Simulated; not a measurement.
Base system: BaS in the rock salt structure (space group Fm-3m, No. 225; a = 6.429 Å). Axes: x, y, z lie along the cube axes.

All numbers come from PBE (plane waves to 420 eV, PAW, spin-orbit coupling left out).

Base values:

- Valence-band top at Γ: 0.00, 0.00, 0.00 eV
- Band gap: 2.23 eV

It is then changed as follows: compressive biaxial strain of 1.50 % in the plane normal to [001], as in epitaxy on a mismatched substrate; the out-of-plane cell vector and the atoms relax.

Problem. What does the calculation give for the valence-band top at Γ and band gap after the change?

Solution. The valence-band top at Γ (three highest levels, from the VBM) becomes 0.00, 0.00, -0.06 eV (base: 0.00, 0.00, 0.00 eV); the band gap drops by 0.06 eV (2.23 eV → 2.17 eV).

Whether these cells are dynamically stable was not tested.

The program is a first-principles code.
